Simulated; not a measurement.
Effective masses and thermopower of CuI under load (space group P4/nmm)

Data:

```yaml
crystal:
  lattice:
    - [3.86415, 0.00000, 0.00000]
    - [0.00000, 3.86415, 0.00000]
    - [0.00000, 0.00000, 6.54879]
  atoms:
    - { symbol: Cu, position: [0.50000, 0.50000, 0.00000] }
    - { symbol: Cu, position: [0.00000, 0.00000, 0.00000] }
    - { symbol: I, position: [0.50000, 0.00000, 0.26954] }
    - { symbol: I, position: [0.00000, 0.50000, 0.73046] }
```

These are PBEsol+D3BJ with spin-orbit coupling, rigid bands (plane waves, PAW) values and carry that method's errors. Condition of this run: uniaxial stress zz = -2 GPa (compression positive) (the target of the relaxation). How the cell was made: cell and atoms relaxed with PBEsol+d3bj, then loaded as said.

```json
{
  "band_gap": "1.24 eV",
  "electron conductivity mass (300 K, dilute)": "0.195 (x), 0.195 (y), 0.22 (z) mₑ",
  "hole conductivity mass (300 K, dilute)": "0.36 (x), 0.36 (y), 0.92 (z) mₑ",
  "effective density of states N_c (300 K)": "2.2e18 cm⁻³",
  "effective density of states N_v (300 K)": "7.1e18 cm⁻³",
  "density_of_states_mass_electrons": "0.198 mₑ",
  "density_of_states_mass_holes": "0.43 mₑ",
  "Seebeck coefficient, n-type 1e19 cm⁻³, 300 K": "-115 μV/K",
  "Seebeck coefficient, p-type 1e19 cm⁻³, 300 K": "201 μV/K"
}
```

Rigid bands; masses and Seebeck coefficients take one relaxation time τ for all states and one kind of carrier; polarons and phonon drag are left out. Geometry: cell and atoms relaxed with PBEsol+D3(BJ).

PBEsol with a dispersion correction tends to overbind, so the cell can come out too short, which shifts the gap and the masses.
